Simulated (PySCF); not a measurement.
PySCF 2.14.0, WB97X/def2-svp, df: Ta(S)(F)(Me)2 ([CH3][Ta]([CH3])([F])=[S]), 11 atoms. The geometry is a generated start, not checked to be a minimum at this level.

task: energy
method: wb97x
basis: def2-svp
two-electron scheme: density fitting
mol.max_memory: 3000 MB
mf.max_cycle: 100
mf.init_guess: minao (default)
mf.conv_tol: 1e-09 (default)
mf.grids.level: 3 (default)
effective core potentials: those of the basis set, past Kr
basis functions: 122
grid points: 144240

```xyz
11

Ta     0.6609     0.2492     0.4894
S      2.5381    -0.3402    -0.5909
F      1.1922     1.1103     2.1403
C     -0.3838     1.5702    -1.0509
H     -1.3638     1.8977    -0.6891
H     -0.5395     1.0838    -2.0173
H      0.2047     2.4712    -1.2442
C     -0.4296    -1.7464     0.6962
H     -0.1847    -2.4797    -0.0748
H     -1.5156    -1.6116     0.6835
H     -0.1789    -2.2043     1.6578
```

Charge 0 and multiplicity 1 are set for this test and not shown to be the ground state.

With the defaults (mf.DIIS = CDIIS, mf.diis = true, mf.diis_damp = 0, mf.damp = 0, mf.diis_start_cycle = 1, mf.diis_space = 8, mf.level_shift = 0) it converges in 16 Fock builds. One run each on 2 threads, 1 BLAS thread, with these changes:
- mf.diis_damp = 0.3
- mf.diis = false, mf.damp = 0.7, mf.diis_start_cycle = 999
- mf.diis = false
- mf.damp = 0.7, mf.diis_start_cycle = 8
- mf.level_shift = 0.1 Hartree
- mf.DIIS = EDIIS
- mf.damp = 0.3, mf.diis_start_cycle = 4
- mf.level_shift = 0.3 Hartree
- mf.diis_space = 20

Which runs fail or end elsewhere than the default run?

No convergence: mf.DIIS = EDIIS; mf.diis = false (the run ends without SCF convergence in 100 cycles). The rest reach the solution of the defaults.

```csv
setting,Fock builds,end
mf.diis_damp = 0.3,15,same solution
mf.diis_space = 20,15,same solution
the defaults,16,same solution
mf.level_shift = 0.1 Hartree,16,same solution
"mf.damp = 0.3, mf.diis_start_cycle = 4",18,same solution
"mf.damp = 0.7, mf.diis_start_cycle = 8",19,same solution
mf.level_shift = 0.3 Hartree,19,same solution
"mf.diis = false, mf.damp = 0.7, mf.diis_start_cycle = 999",46,same solution
mf.DIIS = EDIIS,101,no convergence
mf.diis = false,101,no convergence
```
